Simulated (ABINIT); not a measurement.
# Worked example: self-consistent single point of ScCl3 (R-3, 8 atoms in the cell) in ABINIT

Level of theory: PBEsol, PAW (JTH v2.0 PBE PAW, files made for PBE) (plane waves; ABINIT).

The input file:

```
# ScCl3, JTH v2.0 PBE PAW
pp_dirpath "./"
pseudos "Sc.GGA_PBE-JTH.xml, Cl.GGA_PBE-JTH.xml"
acell 3*1.0
rprim
         6.0553626270    3.4960652427   11.4965079271
        -6.0553626270    3.4960652427   11.4965079271
         0.0000000000   -6.9921304855   11.4965079271
natom 8
ntypat 2
znucl 21 17
typat 1 1 2 2 2 2 2 2
xcart
         0.0000000000   -0.0000000000    6.0834466524
         0.0000000000   -0.0000000000   12.1676233476
         0.9008417004    1.8505375646    7.4988779678
        -0.9008417004   -1.8505375646   10.7521920322
        -2.0530333918   -0.1451169850    7.4988779678
         2.0530333918    0.1451169850   10.7521920322
         1.1521916914   -1.7054205796    7.4988779678
        -1.1521916914    1.7054205796   10.7521920322
      Angstrom
ecut 816 eV
pawecutdg 1633 eV
pawxcdev 0
ixc -116133
occopt 3
tsmear 0.00073499
nband 41
kptopt 1
ngkpt 4 4 4
nshiftk 1
shiftk 0 0 0
nstep 100
toldfe 1.0e-09
prtwf 0
prtden 0
prtvol 1
enunit 2
```

Output, abridged:

```
 Symmetries : space group R-3 (#148); Bravais hR (rhombohedral)

 -outvars: echo values of preprocessed input variables --------
            acell      1.0000000000E+00  1.0000000000E+00  1.0000000000E+00 Bohr
             ecut      2.99874495E+01 Hartree
           enunit           2
              ixc     -116133
         kptrlatt        4    0    0      0    4    0      0    0    4
          kptrlen      4.84429010E+01
            natom           8
            nband          41
            ngfft          72      72      72
          ngfftdg          96      96      96
             nkpt          14
            nstep         100
             nsym           6
           ntypat           2
           occopt           3
        pawecutdg      6.00116484E+01 Hartree
         pawxcdev           0
            rprim      6.0553626270E+00  3.4960652427E+00  1.1496507927E+01
                      -6.0553626270E+00  3.4960652427E+00  1.1496507927E+01
                       0.0000000000E+00 -6.9921304855E+00  1.1496507927E+01
          spgroup         148
           toldfe      1.00000000E-09 Hartree
           tsmear      7.34990000E-04 Hartree
            typat      1  1  2  2  2  2  2  2
           useylm           1
             xred      3.3332000146E-01  3.3332000146E-01  3.3332000145E-01
                       6.6668000292E-01  6.6668000292E-01  6.6668000291E-01
                       7.1815000315E-01  4.3702000191E-01  7.7450000328E-02
                       2.8185000123E-01  5.6298000246E-01  9.2255000404E-01
                       7.7450000335E-02  7.1815000315E-01  4.3702000191E-01
                       9.2255000404E-01  2.8185000123E-01  5.6298000246E-01
                       4.3702000191E-01  7.7450000335E-02  7.1815000314E-01
                       5.6298000246E-01  9.2255000404E-01  2.8185000122E-01
            znucl       21.00000   17.00000

== DATASET  1 ==================================================================

 Real(R)+Recip(G) space primitive vectors, cartesian coordinates (Bohr,Bohr^-1):
 R(1)=  6.0553626  3.4960652 11.4965079  G(1)=  0.0825714  0.0476726  0.0289943
 R(2)= -6.0553626  3.4960652 11.4965079  G(2)= -0.0825714  0.0476726  0.0289943
 R(3)=  0.0000000 -6.9921305 11.4965079  G(3)=  0.0000000 -0.0953453  0.0289943
 Unit cell volume ucvol=  1.4602825E+03 bohr^3
 Angles (23,13,12)=  5.34896128E+01  5.34896128E+01  5.34896128E+01 degrees

 Coarse grid specifications (used for wave-functions):

 getcut: wavevector=  0.0000  0.0000  0.0000  ngfft=  72  72  72
         ecut(hartree)=     29.987   => boxcut(ratio)=   2.17097

 Fine grid specifications (used for densities):

 getcut: wavevector=  0.0000  0.0000  0.0000  ngfft=  96  96  96
         ecut(hartree)=     60.012   => boxcut(ratio)=   2.04606

   3.81421579E+03                                ecore*ucvol(ha*bohr**3)

_setup2: Arith. and geom. avg. npw (full set) are   11455.109   11455.100

--- !BeginCycle
solver: {iscf: 17, nstep: 100, nline: 4, wfoptalg: 10, }
tolerances: {toldfe: 1.00E-09, }
...

     iter   Etot(hartree)      deltaE(h)  residm     nres2
 ETOT  1  -178.48325556893    -1.785E+02 2.427E+00 6.743E+02
 ETOT  2  -186.85433483264    -8.371E+00 8.439E-01 7.819E+02
 ETOT  3  -185.91665523012     9.377E-01 9.458E-02 3.137E+02
 ETOT  4  -185.49354761366     4.231E-01 6.551E-02 1.380E+02
 ETOT  5  -185.36076098880     1.328E-01 3.392E-02 8.880E+01
 ETOT  6  -185.28532346033     7.544E-02 3.012E-02 6.191E+01
   [... 17 lines left out ...]
 ETOT 24  -185.12900515576    -2.309E-08 5.542E-05 6.052E-07
 ETOT 25  -185.12900516126    -5.499E-09 6.737E-05 1.086E-07
 ETOT 26  -185.12900516236    -1.101E-09 3.929E-05 2.777E-08
 ETOT 27  -185.12900516262    -2.624E-10 5.958E-05 3.891E-09
 ETOT 28  -185.12900516268    -6.168E-11 2.822E-05 1.034E-09

 At SCF step   28, etot is converged :
  for the second time, diff in etot=  6.168E-11 < toldfe=  1.000E-09

 Cartesian components of stress tensor (hartree/bohr^3)
  sigma(1 1)=  4.19047723E-05  sigma(3 2)=  5.30782016E-15
  sigma(2 2)=  4.19047723E-05  sigma(3 1)=  0.00000000E+00
  sigma(3 3)=  2.89751712E-05  sigma(2 1)=  0.00000000E+00

 ----iterations are completed or convergence reached----

 reduced coordinates (array xred) for    8 atoms
       0.333320001460      0.333320001460      0.333320001453
       0.666680002918      0.666680002918      0.666680002911
       0.718150003148      0.437020001914      0.077450000328
       0.281850001229      0.562980002464      0.922550004036
       0.077450000335      0.718150003148      0.437020001907
       0.922550004043      0.281850001229      0.562980002456
       0.437020001914      0.077450000335      0.718150003141
       0.562980002464      0.922550004043      0.281850001222
 cartesian forces (eV/Angstrom) at end:
    1     -0.00000000000000     0.00000000000000     0.00125795114662
    2     -0.00000000000000     0.00000000000000    -0.00125795114662
    3     -0.13629163299399     0.00313244585321    -0.17747176432668
    4      0.13629163299399    -0.00313244585321     0.17747176432668
    5      0.06543303881214    -0.11959823942286    -0.17747176432704
    6     -0.06543303881214     0.11959823942286     0.17747176432704
    7      0.07085859418185     0.11646579356965    -0.17747176432636
    8     -0.07085859418185    -0.11646579356965     0.17747176432636
 frms,max,avg= 1.1189501E-01 1.7747176E-01   0.000E+00  0.000E+00  0.000E+00 e/A
 length scales=  1.000000000000  1.000000000000  1.000000000000 bohr
              =  0.529177208590  0.529177208590  0.529177208590 angstroms
 Fermi (or HOMO) energy (hartree) =   0.11800   Average Vxc (hartree)=  -0.30645
 Eigenvalues (hartree) for nkpt=  14  k points:
 kpt#   1, nband= 41, wtk=  0.01563, kpt=  0.0000  0.0000  0.0000 (reduced coord)
  -1.75079   -1.75052   -0.96915   -0.96915   -0.96848   -0.96749   -0.96684   -0.96684
  -0.48483   -0.45884   -0.45880   -0.45880   -0.45829   -0.45829   -0.09397   -0.09047
  -0.07091   -0.07091   -0.06812   -0.06812   -0.05832   -0.05023   -0.05023   -0.03298
  -0.03022   -0.03022   -0.01451    0.00172    0.00172    0.00634    0.00634    0.00900
   0.15800    0.15800    0.15810    0.16019    0.16721    0.16721    0.21876    0.21877
   0.22200
      occupation numbers for kpt#   1
   2.00000    2.00000    2.00000    2.00000    2.00000    2.00000    2.00000    2.00000
   2.00000    2.00000    2.00000    2.00000    2.00000    2.00000    2.00000    2.00000
   2.00000    2.00000    2.00000    2.00000    2.00000    2.00000    2.00000    2.00000
   2.00000    2.00000    2.00000    2.00000    2.00000    2.00000    2.00000    2.00000
   0.00000    0.00000    0.00000    0.00000    0.00000    0.00000    0.00000    0.00000
   0.00000
 prteigrs : prtvol=0 or 1, do not print more k-points.

 Fermi (or HOMO) energy (eV) =   3.21083   Average Vxc (eV)=  -8.33887
 Eigenvalues (   eV  ) for nkpt=  14  k points:
 kpt#   1, nband= 41, wtk=  0.01563, kpt=  0.0000  0.0000  0.0000 (reduced coord)
 -47.64141  -47.63406  -26.37182  -26.37182  -26.35372  -26.32671  -26.30902  -26.30902
 -13.19294  -12.48577  -12.48461  -12.48461  -12.47079  -12.47079   -2.55711   -2.46191
  -1.92956   -1.92956   -1.85368   -1.85368   -1.58695   -1.36687   -1.36687   -0.89741
  -0.82246   -0.82246   -0.39488    0.04677    0.04677    0.17246    0.17246    0.24480
   4.29929    4.29929    4.30206    4.35887    4.54989    4.54989    5.95287    5.95311
   6.04095
 prteigrs : prtvol=0 or 1, do not print more k-points.

--- !EnergyTerms
comment             : Components of total free energy in Hartree
kinetic             :  5.19320709142551E+01
hartree             :  5.84726468183109E+01
xc                  : -3.41930443550301E+01
Ewald energy        : -1.12212553467918E+02
psp_core            :  2.61197118562452E+00
local_psp           : -1.85127204298868E+02
spherical_terms     :  3.33871091571247E+01
internal            : -1.85129004046500E+02
'-kT*entropy'       :  2.00703821337294E-15
total_energy        : -1.85129004046500E+02
total_energy_eV     : -5.03761639272881E+03
...

-Cartesian components of stress tensor (GPa)         [Pressure= -1.1061E+00 GPa]
- sigma(1 1)=  1.23288076E+00  sigma(3 2)=  1.56161434E-10
- sigma(2 2)=  1.23288076E+00  sigma(3 1)=  0.00000000E+00
- sigma(3 3)=  8.52478825E-01  sigma(2 1)=  0.00000000E+00

 Calculation completed.
```

The run converged in 28 iterations.

The starting cell comes from a database of computed structures (which also holds hypothetical and non-ambient phases and stackings), without a prior relaxation at this level. The potentials were made for another functional than the one used.

Cost on one core of a shared machine: roughly 9 min.
